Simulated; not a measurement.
Take Ni2Si (space group P6_3/mmc, No. 194; a = 3.869 Å, c = 4.917 Å; non-magnetic) as the base. Axes: x lies along a and z along c of the hexagonal cell.

Level of theory: PBEsol (PAW; 420 eV plane waves; no spin-orbit coupling).

For the base:

```
Property                        Result
-----------------------------  -------
Pressure                       0.0 GPa
Shortest interatomic distance  2.234 Å
Band gap                          zero
```

Now apply this change: tensor shear ε_xy = +2.51 % (engineering shear γ = 0.0502); the atoms relax in the strained cell.

Problem. How does this affect the energy relative to the base?

Solution. The energy increases by 4.7 meV/atom.

Problem. Predict the new pressure.

Solution. The pressure (mean of the normal stresses, compression positive) goes from zero to 0.6 GPa.

Problem. What does the calculation give for the largest internal atomic displacement after the change?

Solution. The largest internal atomic displacement is 0.074 Å.

Problem. Predict the new shortest interatomic distance.

Solution. The shortest interatomic distance drops by 0.024 Å, from 2.234 Å to 2.210 Å.

Problem. Predict the new band gap.

Solution. The band gap stays zero.

Without a gap, meshes like the base's 14×14×10 leave anisotropic stresses uncertain by several tenths of a GPa, and small strain energies with them. No phonon test of stability was made. Starting moments died away, wholly or in part, for the base; another magnetic solution may exist. All final runs are without spin polarisation.
